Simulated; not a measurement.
# The (11-21) surface of bulk 2H WSe2 in its 1x1 cell (cut with top plane Se + W, bottom plane Se + W), outermost plane spacing 0.21 Å in the ideal cut

All values below come from PBE with D3(BJ) dispersion (plane waves to 420 eV, PAW).

Model: 45-atom slab, Se30W15, 11.8 Å thick at the start, 5x2x1 mesh, Fermi-Dirac 0.025 eV, dipole correction, all atoms relaxed; no symmetry held; no spin, no spin-orbit, no U.

| Quantity | Value |
|---|---|
| surface energy (mean of both faces) | 2.06 J/m² |
| surface energy before relaxation | 2.34 J/m² |
| ionisation potential (bulk valence edge below the top vacuum level) | 4.75 eV |
| electron affinity (the ionisation potential less the bulk band gap) | 3.88 eV |
| gap of the slab on its k-mesh | 0.26 eV |
| highest filled level below the top vacuum level | 4.94 eV |
| energy released by relaxation | 2.53 eV |
| cost | roughly 60 core-minutes |
